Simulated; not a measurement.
**Alloy series in CuI**

Base system: CuI in the zinc blende structure (space group F-43m, No. 216; a = 6.023 Å).

The other end (x = 1) is AgI in the zinc blende structure (space group F-43m, No. 216): 35.55 Å³/atom, gap 1.82 eV.

Ag replaces a fraction x of Cu; each row is one arrangement (x, atoms in the cell, starting space group or random), fully relaxed.

Calculations: DFT with r2SCAN, PAW potentials and a 500 eV plane-wave cutoff, scalar-relativistic without spin-orbit coupling.

Notes on the quantities. bowing parameter b of this ordering: Eg = [1−x] Eg[0] + x Eg[1] − b x [1−x]; deviation of the volume from the linear: Vegard-type) interpolation.

```tsv
case	bowing parameter b of this ordering	mixing energy	deviation of the volume from the linear
x(Ag) = 0.25, 8 atoms, P-43m	0.8 eV	(withheld)	-0.5 %
x(Ag) = 0.25, 8 atoms, P-4m2	1.1 eV	+6 meV/atom	-0.6 %
x(Ag) = 0.25, 8 atoms, Amm2	0.9 eV	(withheld)	-0.5 %
x(Ag) = 0.5, 4 atoms, P-4m2	1.0 eV	+10 meV/atom	(withheld)
x(Ag) = 0.75, 8 atoms, Amm2	1.4 eV	(withheld)	-0.7 %
x(Ag) = 0.75, 8 atoms, P-4m2	1.5 eV	+8 meV/atom	-0.6 %
x(Ag) = 0.75, 8 atoms, Pmm2	1.4 eV	+6 meV/atom	-0.7 %
```

Q: Fill in the withheld entries from the trend.

A: 
- x(Ag) = 0.25, 8 atoms, P-43m, mixing energy: +12 meV/atom
- x(Ag) = 0.25, 8 atoms, Amm2, mixing energy: +16 meV/atom
- x(Ag) = 0.5, 4 atoms, P-4m2, deviation of the volume from the linear: -0.8 %
- x(Ag) = 0.75, 8 atoms, Amm2, mixing energy: +11 meV/atom

These are small ordered cells, not random alloys; other orderings at the same x differ. With I present, leaving out spin-orbit coupling can change the band edges. Stability against distortions was not tested. All final runs are without spin polarisation.
